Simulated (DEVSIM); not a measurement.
Device: TiN/Si3N4/p-In0.53Ga0.47As capacitor, at 300 K.

| layer (left to right) | material | thickness (nm) | Na (cm⁻³) |
|---|---|---|---|
| 1 | Si3N4 | 28.0 | - |
| 2 | In0.53Ga0.47As | 6800 | 3.4e14 |

Metal gate on the left, work function 4.7 eV. Fixed charge at the semiconductor interface -1e10 cm⁻² (in units of +e); no interface traps.

Constants are typed, rounded textbook-type inputs, not results; the design itself was drawn at random and stands for no fabricated device. Values at 300 K.

```tsv
parameter	Si3N4	In0.53Ga0.47As
gap (eV)	5.1	0.74
affinity (eV)	2.1	4.51
permittivity	7.5	13.9
Nc (cm⁻³)	-	2.1e17
Nv (cm⁻³)	-	7.7e18
```

Model (solved in DEVSIM): 1D Poisson equation in equilibrium, Boltzmann statistics, complete ionisation; no quantum confinement or tunnelling. Metal contacts follow the ideal Schottky-Mott rule: no Fermi-level pinning, no interface dipoles.

### Question
Tabulate band edges, carrier densities and field at -1.0 V on the gate.

### Answer
Energies count from the Fermi level of the right contact; mesh points crowd at the junctions.

```json
[
 {"x (μm)": "0.000", "Ec (eV)": "3.600", "Ev (eV)": "-1.500", "n (cm⁻³)": "< 1e2", "p (cm⁻³)": "< 1e2", "field (V/cm)": "-180000"},
 {"x (μm)": "0.001757", "Ec (eV)": "3.569", "Ev (eV)": "-1.531", "n (cm⁻³)": "< 1e2", "p (cm⁻³)": "< 1e2", "field (V/cm)": "-180000"},
 {"x (μm)": "0.005727", "Ec (eV)": "3.499", "Ev (eV)": "-1.601", "n (cm⁻³)": "< 1e2", "p (cm⁻³)": "< 1e2", "field (V/cm)": "-180000"},
 {"x (μm)": "0.01492", "Ec (eV)": "3.337", "Ev (eV)": "-1.763", "n (cm⁻³)": "< 1e2", "p (cm⁻³)": "< 1e2", "field (V/cm)": "-180000"},
 {"x (μm)": "0.02457", "Ec (eV)": "3.166", "Ev (eV)": "-1.934", "n (cm⁻³)": "< 1e2", "p (cm⁻³)": "< 1e2", "field (V/cm)": "-180000"},
 {"x (μm)": "0.02730", "Ec (eV)": "3.118", "Ev (eV)": "-1.982", "n (cm⁻³)": "< 1e2", "p (cm⁻³)": "< 1e2", "field (V/cm)": "-180000"},
 {"x (μm)": "0.02864", "Ec (eV)": "0.690", "Ev (eV)": "-0.050", "n (cm⁻³)": "540000", "p (cm⁻³)": "1.1e18", "field (V/cm)": "-86000"},
 {"x (μm)": "0.03295", "Ec (eV)": "0.662", "Ev (eV)": "-0.078", "n (cm⁻³)": "1600000", "p (cm⁻³)": "3.8e17", "field (V/cm)": "-50000"},
 {"x (μm)": "0.04261", "Ec (eV)": "0.628", "Ev (eV)": "-0.112", "n (cm⁻³)": "6000000", "p (cm⁻³)": "1.0e17", "field (V/cm)": "-26000"},
 {"x (μm)": "0.06622", "Ec (eV)": "0.588", "Ev (eV)": "-0.152", "n (cm⁻³)": "2.8e7", "p (cm⁻³)": "2.2e16", "field (V/cm)": "-12000"},
 {"x (μm)": "0.1286", "Ec (eV)": "0.545", "Ev (eV)": "-0.195", "n (cm⁻³)": "1.5e8", "p (cm⁻³)": "4.0e15", "field (V/cm)": "-4400"},
 {"x (μm)": "0.3833", "Ec (eV)": "0.497", "Ev (eV)": "-0.243", "n (cm⁻³)": "9.3e8", "p (cm⁻³)": "6.4e14", "field (V/cm)": "-760"},
 {"x (μm)": "0.9168", "Ec (eV)": "0.482", "Ev (eV)": "-0.258", "n (cm⁻³)": "1.7e9", "p (cm⁻³)": "3.6e14", "field (V/cm)": "-69"},
 {"x (μm)": "2.325", "Ec (eV)": "0.481", "Ev (eV)": "-0.259", "n (cm⁻³)": "1.8e9", "p (cm⁻³)": "3.4e14", "field (V/cm)": "≈ 0"},
 {"x (μm)": "5.371", "Ec (eV)": "0.481", "Ev (eV)": "-0.259", "n (cm⁻³)": "1.8e9", "p (cm⁻³)": "3.4e14", "field (V/cm)": "≈ 0"},
 {"x (μm)": "6.245", "Ec (eV)": "0.481", "Ev (eV)": "-0.259", "n (cm⁻³)": "1.8e9", "p (cm⁻³)": "3.4e14", "field (V/cm)": "≈ 0"},
 {"x (μm)": "6.603", "Ec (eV)": "0.481", "Ev (eV)": "-0.259", "n (cm⁻³)": "1.8e9", "p (cm⁻³)": "3.4e14", "field (V/cm)": "≈ 0"},
 {"x (μm)": "6.739", "Ec (eV)": "0.481", "Ev (eV)": "-0.259", "n (cm⁻³)": "1.8e9", "p (cm⁻³)": "3.4e14", "field (V/cm)": "≈ 0"},
 {"x (μm)": "6.803", "Ec (eV)": "0.481", "Ev (eV)": "-0.259", "n (cm⁻³)": "1.8e9", "p (cm⁻³)": "3.4e14", "field (V/cm)": "≈ 0"},
 {"x (μm)": "6.819", "Ec (eV)": "0.481", "Ev (eV)": "-0.259", "n (cm⁻³)": "1.8e9", "p (cm⁻³)": "3.4e14", "field (V/cm)": "≈ 0"},
 {"x (μm)": "6.825", "Ec (eV)": "0.481", "Ev (eV)": "-0.259", "n (cm⁻³)": "1.8e9", "p (cm⁻³)": "3.4e14", "field (V/cm)": "≈ 0"},
 {"x (μm)": "6.828", "Ec (eV)": "0.481", "Ev (eV)": "-0.259", "n (cm⁻³)": "1.8e9", "p (cm⁻³)": "3.4e14", "field (V/cm)": "≈ 0"}
]
```
